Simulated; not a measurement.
A 97-atom cell of O interstitial started as a split pair with O in monoclinic HfO2, charge −2, off equilibrium (a step of a relaxation). All values below come from PBE, PAW (plane waves to 420 eV). 2×2×2 shifted k-points, no spin polarisation. The relaxation began from the geometry relaxed at the charge before, with small random moves. Other starts of this defect can end lower.

```
97
Lattice="10.323 0.000 0.003 0.000 10.424 0.000 -1.800 0.000 10.552" Properties=species:S:1:pos:R:3 pbc="T T T"
Hf     1.226     0.236     1.108
Hf     0.938     2.410     3.830
Hf     3.473     2.893     1.554
Hf     3.049     4.854     4.226
O     -0.423     0.907     4.490
O      0.039     1.708     1.888
O      1.863     3.933     2.453
O      2.372     1.184     2.689
O      2.818     1.370     0.119
O      4.560     3.908     3.099
O      4.706     4.284     0.662
Hf     0.253     0.216     6.421
Hf    -0.109     2.406     9.000
Hf     2.562     2.800     6.646
Hf     2.127     4.963     9.398
O     -1.334     0.910     9.757
O     -0.923     1.727     7.131
O      0.537     3.888    10.420
O      0.942     3.968     7.806
O      1.439     1.270     8.045
O      1.794     1.143     5.494
O      3.297     3.466     8.676
O      3.663     4.546     6.281
Hf     1.234     5.440     1.110
Hf     0.791     7.573     3.755
Hf     3.456     8.024     1.556
Hf     3.023    10.215     4.184
O     -0.486     6.160     4.506
O      0.005     6.915     1.850
O      1.425     9.067     5.156
O      1.861     9.135     2.519
O      2.342     6.433     2.766
O      2.813     6.558     0.115
O      4.194     8.693     3.449
O      4.655     9.525     0.814
Hf     0.306     5.466     6.408
Hf    -0.144     7.611     9.027
Hf     2.554     8.052     6.809
Hf     2.095    10.222     9.464
O     -1.341     6.119     9.764
O     -0.912     6.967     7.150
O      0.520     9.090    10.437
O      0.971     9.162     7.815
O      1.456     6.511     8.028
O      1.897     6.557     5.397
O      3.292     8.727     8.737
O      3.755     9.561     6.095
Hf     6.371     0.238     1.115
Hf     5.874     2.439     3.716
Hf     8.671     2.828     1.573
Hf     8.202     4.966     4.198
O      4.824     0.791     4.413
O      5.161     1.705     1.833
O      6.568     3.879     5.174
O      7.122     3.943     2.502
O      7.486     1.297     2.787
O      7.963     1.349     0.140
O      9.425     3.499     3.475
O      9.835     4.323     0.806
Hf     5.490     0.230     6.358
Hf     5.008     2.402     9.004
Hf     7.690     2.850     6.827
Hf     7.263     4.990     9.467
O      3.835     0.882     9.754
O      4.307     1.740     7.072
O      5.695     3.872    10.428
O      6.123     3.964     7.811
O      6.612     1.284     8.054
O      7.067     1.367     5.401
O      8.460     3.501     8.737
O      8.842     4.388     6.138
Hf     6.369     5.410     1.120
Hf     5.922     7.573     3.759
Hf     8.617     8.043     1.565
Hf     8.182    10.220     4.184
O      4.728     6.139     4.525
O      5.176     6.920     1.837
O      6.578     9.084     5.161
O      7.033     9.169     2.524
O      7.508     6.484     2.778
O      7.953     6.551     0.153
O      9.383     8.722     3.449
O      9.815     9.536     0.818
Hf     5.450     5.466     6.399
Hf     5.016     7.620     9.036
Hf     7.691     8.042     6.827
Hf     7.266    10.224     9.476
O      3.837     6.112     9.742
O      4.325     7.045     7.122
O      5.679     9.096    10.447
O      6.132     9.188     7.811
O      6.607     6.490     8.066
O      7.065     6.571     5.422
O      8.466     8.733     8.738
O      8.880     9.517     6.072
O      3.061     2.832     4.613
O      1.158     3.994     5.232
```

Problem. Which atoms (counted from 1) feel the largest forces, and how much energy is released by the end of this relaxation?

Solution. 
| atom | Fx | Fy | Fz | size (eV/Å) |
|---|---|---|---|---|
| O7 | 0.32 | -0.38 | 0.65 | 0.82 |
| Hf3 | 0.26 | -0.13 | -0.71 | 0.77 |
| Hf4 | 0.33 | 0.42 | 0.51 | 0.74 |
| Hf2 | -0.49 | -0.28 | -0.27 | 0.63 |
| O8 | 0.21 | 0.36 | 0.39 | 0.57 |
| Hf14 | 0.24 | 0.27 | 0.44 | 0.57 |
Relaxation lowers the energy by 0.65 eV.
